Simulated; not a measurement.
A (0001) superlattice of 6 layers of AlN and 6 of Al0.625Ga0.375N (both in the wurtzite type), in-plane lattice that of AlN; the cell holds Al39N48Ga9 (the alloy is one fixed pattern in a 16-atom cell, repeated, and so ordered). The layers are 15.1 Å (AlN) and 15.4 Å (Al0.625Ga0.375N) thick, and the averaged potential energy of an electron has a slope of +2.3 MV/cm × e in AlN.

All values below come from PBE (plane waves to 420 eV, PAW). Scalar-relativistic, without spin–orbit coupling. Its k-point mesh 5×5×1, Fermi–Dirac width 0.01 eV.

Problem. What slope does periodicity ask of Al0.625Ga0.375N, and what drop builds up across AlN?

Solution. The potential must return over a period, so the slope in Al0.625Ga0.375N is −(+2.3) × 15.1 / 15.4 = -2.3 MV/cm × e if the steps at the two interfaces cancel; the supercell shows -2.0. The drop across AlN is 0.35 eV.
